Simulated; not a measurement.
Take MgS in the rock salt structure (space group Fm-3m, No. 225; a = 5.2297 Å) as the base. Axes: x, y, z lie along the cube axes.

Calculations: PBE (PAW, no spin-orbit coupling).

Before the change:

| Quantity | Result |
|---|---|
| Pressure | 0.0 kbar |
| Valley order | X along ⟨100⟩ 2.76 eV; Γ 3.60 eV |

The change: biaxial strain −3.00 %, plane normal [001], relaxed out of plane (Cartesian); in-plane vectors clamped, the third vector and the atoms free.

**Question.** What happens to the pressure?

**Answer.** The pressure (mean of the normal stresses, compression positive) goes from zero to 38.0 kbar.

**Question.** Estimate the effect on the valley order.

**Answer.** The valley order (the lowest conduction-band minima on the path, energy above the VBM, named in the base's zone) changes from X along ⟨100⟩ 2.76 eV; Γ 3.60 eV to X along [100] 2.65 eV; X along [001] 2.94 eV; Γ 3.81 eV.

The levels and masses belong to the bands next to the band gap. Stability against distortions was not tested.
